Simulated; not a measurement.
SnO2 (P4_2/mnm): ε∞ = 4.543, static ε₀ = 12.02, effective LO energy 64.8 meV, hole mass 1.55 mₑ (band masses from PBEsol with spin-orbit coupling, rigid bands, cell and atoms relaxed with PBEsol; dielectric constants and zone-centre modes from LDA on its own relaxed cell).

**Question.** Work out the Fröhlich coupling α = (1/ε∞ − 1/ε₀) √(m Ry/ħω_LO) and what it means for transport at 300 K.

**Answer.** 1/ε∞ − 1/ε₀ = 0.137 and √(m × 13.606 eV/ħω) = 18.1, so α = 2.47; in weak coupling the polaron mass is about m(1 + α/6). No mobility is given: intermediate coupling to a stiff mode, where neither simple mobility formula holds.

Model: isotropic Fröhlich coupling of one parabolic band to one effective longitudinal optical (LO) phonon, from the dielectric constants and phonon modes at the zone centre, chosen so that α equals the sum over the polar modes. Acoustic, nonpolar, intervalley and impurity scattering are left out, and they lower the mobility further; with several valleys or bands the averaged mass is a rough stand-in. Semilocal functionals tend to overestimate ε∞, which makes α low and the mobility high.
